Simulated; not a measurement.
Consider MgTe in the wurtzite structure (space group P6_3mc, No. 186; a = 4.5609 Å, c = 7.4130 Å). Axes: x lies along a and z along c of the hexagonal cell.

Computed with PBEsol, PAW, 420 eV (without spin-orbit coupling).

For the base:

The pressure is -0.01 GPa.

Modification: tensor shear ε_xz = +0.70 % (engineering shear γ = 0.0140); the atoms relax in the strained cell.

Estimate the effect on the energy relative to the base and pressure.

The energy stays essentially unchanged; the pressure (mean of the normal stresses, compression positive) stays -0.01 GPa.

No phonon test of stability was made.
